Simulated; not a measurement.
The starting structures come from a database of crystals and need not be the phases stable at ambient conditions.

**Evanescent states of K3Ag3As2 (R-3m, not sure to be the ambient phase, 8 atoms a cell, 27.7 Å³ an atom) along the normal of (101)**

Calculation: PBEsol (plane waves, PAW).

The indices (101) refer to the primitive cell with vectors (5.99, 0, 0), (2.99, 7.35, 0) and (2.99, 1.22, 5.04) Å, not to the hexagonal cell. The gap is the functional's own. No spin-orbit coupling. Mid-gap values are interpolated on the energy grid.

Energies count from the valence-band top; κ is the least over a 6×4 mesh across the current.

```tsv
E (eV)	κ (1/Å)	where
0.04	0.046	off Γ
0.10	0.076	off Γ
0.17	0.093	off Γ
0.24	0.104	off Γ
0.32	…	off Γ
0.39	…	off Γ
0.46	…	off Γ
0.53	…	off Γ
0.59	…	off Γ
0.67	…	off Γ
0.73	…	off Γ
0.81	…	off Γ
0.88	0.093	off Γ
0.94	0.079	off Γ
1.01	0.060	off Γ
1.08	0.019	off Γ
```

Question: Complete the blanks.

Answer: 
- 0.32, κ (1/Å): 0.111
- 0.39, κ (1/Å): 0.116
- 0.46, κ (1/Å): 0.118
- 0.53, κ (1/Å): 0.119
- 0.59, κ (1/Å): 0.117
- 0.67, κ (1/Å): 0.114
- 0.73, κ (1/Å): 0.109
- 0.81, κ (1/Å): 0.102
